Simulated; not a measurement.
Functionals compared on NH2 on the 1x1 (100) surface of rock-salt TiN (cut with top plane N + Ti), one in a 2x2 cell, started at the site 'bridge N-Ti (span 2.1 Å)', in the program (plane waves, PAW). The structure was relaxed with PBE; the other rows are single points on it, each with its references at the same level. Cutoff 420 eV (500 eV for r2SCAN).

Host crystal: rock-salt TiN, a metal or without a clear band gap (PBE).

Slab: 35 atoms, 6.5 Å thick at the start under the adsorbate (thin: gaps and levels are the slab's own); k 5x5x1, smearing 0.1 eV, dipole-corrected; 16 atoms held, the rest relaxed; no symmetry held; no spin, no spin-orbit, no U, no dispersion correction. At the end it is bonded to Ti. In PBE it is, or lies within 0.03 eV of, the lowest of the starts that converged. These notes are the PBE run's. Adsorption energies are against NH3(g) − ½ H2(g). A negative adsorption energy means that the adsorbate is more stable on the surface than in its reference.

```json
[
 {"functional": "PBE", "adsorption energy (eV)": "-0.15", "work function of the top face (eV)": "3.01", "change of the work function (eV)": "0.19", "rough cost of the single point": "–"},
 {"functional": "RPBE", "adsorption energy (eV)": "-0.06", "work function of the top face (eV)": "2.88", "change of the work function (eV)": "0.25", "rough cost of the single point": "around 4 core-minutes (rough)"},
 {"functional": "r2SCAN", "adsorption energy (eV)": "…", "work function of the top face (eV)": "…", "change of the work function (eV)": "…", "rough cost of the single point": "around 7 core-minutes (rough)"}
]
```

Some entries are withheld; supply them.


- r2SCAN, adsorption energy (eV): -0.42
- r2SCAN, work function of the top face (eV): 2.96
- r2SCAN, change of the work function (eV): 0.24

The program is a quantum-chemistry and plane-wave code.
